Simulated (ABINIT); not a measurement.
Input and output of a self-consistent single point for LuTl₃ (Pm-3m, 4 atoms in the cell) (ABINIT).

Method: PBEsol, PAW (JTH v2.0 PBE PAW, files made for PBE) (plane waves; ABINIT 10.0.3).

The change in words: lattice scaled by 0.98. Reference geometry:
```
CELL_PARAMETERS angstrom
      4.70204     0.00000     0.00000
      0.00000     4.70204     0.00000
      0.00000     0.00000     4.70204
ATOMIC_POSITIONS crystal
  Lu 0.00000 0.00000 0.00000
  Tl 0.00000 0.50000 0.50000
  Tl 0.50000 0.00000 0.50000
  Tl 0.50000 0.50000 0.00000
```

Reference input (self-consistent single point, DFT, PBEsol, plane waves, PAW (JTH v2.0 PBE PAW, files made for PBE)): pseudos = [Lu.GGA_PBE-JTH.xml, Tl.GGA_PBE-JTH.xml]; ecut = 48 Ry; pawecutdg = 96 Ry; pawxcdev = 0; ixc = -116133; occopt = 3; tsmear = 0.1 eV; ngkpt = 5 5 5; nshiftk = 1; shiftk = 0 0 0; potentials = JTH v2.0 PBE PAW; nband = 41. This run's input differs from it in these lines:

```diff
@@ -3,3 +3,3 @@
 pseudos "Lu.GGA_PBE-JTH.xml, Tl.GGA_PBE-JTH.xml"
-acell 4.7020440000 4.7020440000 4.7020440000 Angstrom
+acell 4.6080030000 4.6080030000 4.6080030000 Angstrom
 rprim
```

The program printed (abridged):

```
--- !BeginCycle
solver: {iscf: 17, nstep: 80, nline: 4, wfoptalg: 10, }
tolerances: {tolvrs: 1.00E-12, }
...

     iter   Etot(hartree)      deltaE(h)  residm     nres2
 ETOT  1  -422.82552092629    -4.228E+02 9.788E+00 3.619E+01
 ETOT  2  -431.56969466470    -8.744E+00 8.750E-01 4.162E+01
 ETOT  3  -431.46786821809     1.018E-01 1.710E+00 1.244E+01
 ETOT  4  -431.51130022817    -4.343E-02 6.400E-01 5.402E+00
 ETOT  5  -431.49233254587     1.897E-02 9.747E-02 1.520E+00
   [... 20 lines left out ...]
 ETOT 26  -431.49337199442    -2.541E-11 1.975E-05 9.461E-11
 ETOT 27  -431.49337199442     3.581E-12 3.035E-05 1.559E-11
 ETOT 28  -431.49337199444    -2.086E-11 1.178E-05 1.147E-11
 ETOT 29  -431.49337199443     1.154E-11 3.048E-05 5.501E-13
 At SCF step   29       nres2   =  5.50E-13 < tolvrs=  1.00E-12 =>converged.

 Cartesian components of stress tensor (hartree/bohr^3)
  sigma(1 1)= -4.29789531E-05  sigma(3 2)=  0.00000000E+00
  sigma(2 2)= -4.29789531E-05  sigma(3 1)=  0.00000000E+00
  sigma(3 3)= -4.29789531E-05  sigma(2 1)=  0.00000000E+00

 ----iterations are completed or convergence reached----

 reduced coordinates (array xred) for    4 atoms
       0.000000000000      0.000000000000      0.000000000000
       0.000000000000      0.500000000000      0.500000000000
       0.500000000000      0.000000000000      0.500000000000
       0.500000000000      0.500000000000      0.000000000000
 cartesian forces (eV/Angstrom) at end:
    1     -0.00000000000000    -0.00000000000000    -0.00000000000000
   [... lines left out ...]
 Fermi (or HOMO) energy (eV) =   8.01174   Average Vxc (eV)= -10.37773
   [... lines left out ...]
'-kT*entropy'       : -2.79539585111747E-03
total_energy        : -4.31493371533262E+02
total_energy_eV     : -1.17415317658372E+04
...

-Cartesian components of stress tensor (GPa)         [Pressure=  1.2645E+00 GPa]
- sigma(1 1)= -1.26448424E+00  sigma(3 2)=  0.00000000E+00
- sigma(2 2)= -1.26448424E+00  sigma(3 1)=  0.00000000E+00
- sigma(3 3)= -1.26448424E+00  sigma(2 1)=  0.00000000E+00

 Calculation completed.
```

The run converged in 29 iterations. Against the reference run the free energy falls by 1.7 meV/atom and the pressure goes from -2.19 to 1.26 GPa. The energy change is too small to be trusted at this cutoff and 5 5 5 mesh: the two pressures imply a clearly larger fall. At a fixed cutoff the plane-wave basis changes with the cell, which can shift energies by this much.

The starting cell comes from a database of computed structures (which also holds hypothetical and non-ambient phases and stackings), without a prior relaxation at this level. Its lattice was rescaled by a random factor within 2.5 % of one. For this run, on top of that: lattice scaled by 0.98. The potentials were made for another functional than the one used.

Cost on one core of a shared machine: roughly 4 min.
